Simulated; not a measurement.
(AlAs)10/(InAs)5 zinc blende (111) superlattice on InP

A (111) superlattice of 10 double layers of AlAs and 5 of InAs (both in the zinc blende type), in-plane lattice that of InP; the cell holds Al10As15In5.

These are PBE (plane waves to 420 eV, PAW) values and carry that method's errors. Scalar-relativistic, without spin–orbit coupling; PBE gaps are too small against experiment. Its k-point mesh 9×9×1, Fermi–Dirac width 0.01 eV.

| Item | Value |
|---|---|
| period | 50.67 Å |
| in-plane lattice vector | 4.214 Å |
| strain of bulk AlAs held on this lattice, in plane and along the normal | +4.04 %, then -1.83 % |
| strain of bulk InAs held on this lattice, in plane and along the normal | -3.66 %, then +2.19 % |
| PBE gap of the superlattice over the mesh and listed points off it | 0.15 eV |
| slope of the mean potential energy in AlAs | -0.4 MV/cm × e |
| slope of the mean potential energy in InAs | +0.8 MV/cm × e |

```yaml
crystal:
  lattice:
    - [4.21436, 0.00000, 0.00000]
    - [-2.10718, 3.64974, 0.00000]
    - [0.00000, 0.00000, 50.67419]
  atoms:
    - { symbol: Al, position: [0.00000, 0.00000, 0.99736] }
    - { symbol: As, position: [0.00000, 0.00000, 0.04646] }
    - { symbol: Al, position: [0.33333, 0.66667, 0.06150] }
    - { symbol: As, position: [0.33333, 0.66667, 0.11054] }
    - { symbol: Al, position: [0.66667, 0.33333, 0.12556] }
    - { symbol: As, position: [0.66667, 0.33333, 0.17459] }
    - { symbol: Al, position: [0.00000, 0.00000, 0.18961] }
    - { symbol: As, position: [0.00000, 0.00000, 0.23865] }
    - { symbol: Al, position: [0.33333, 0.66667, 0.25367] }
    - { symbol: As, position: [0.33333, 0.66667, 0.30270] }
    - { symbol: Al, position: [0.66667, 0.33333, 0.31772] }
    - { symbol: As, position: [0.66667, 0.33333, 0.36676] }
    - { symbol: Al, position: [0.00000, 0.00000, 0.38178] }
    - { symbol: As, position: [0.00000, 0.00000, 0.43082] }
    - { symbol: Al, position: [0.33333, 0.66667, 0.44585] }
    - { symbol: As, position: [0.33333, 0.66667, 0.49488] }
    - { symbol: Al, position: [0.66667, 0.33333, 0.50993] }
    - { symbol: As, position: [0.66667, 0.33333, 0.55900] }
    - { symbol: Al, position: [0.00000, 0.00000, 0.57396] }
    - { symbol: As, position: [0.00000, 0.00000, 0.62272] }
    - { symbol: In, position: [0.33333, 0.66667, 0.64207] }
    - { symbol: As, position: [0.33333, 0.66667, 0.69452] }
    - { symbol: In, position: [0.66667, 0.33333, 0.71388] }
    - { symbol: As, position: [0.66667, 0.33333, 0.76640] }
    - { symbol: In, position: [0.00000, 0.00000, 0.78580] }
    - { symbol: As, position: [0.00000, 0.00000, 0.83833] }
    - { symbol: In, position: [0.33333, 0.66667, 0.85771] }
    - { symbol: As, position: [0.33333, 0.66667, 0.91022] }
    - { symbol: In, position: [0.66667, 0.33333, 0.92967] }
    - { symbol: As, position: [0.66667, 0.33333, 0.98255] }
```
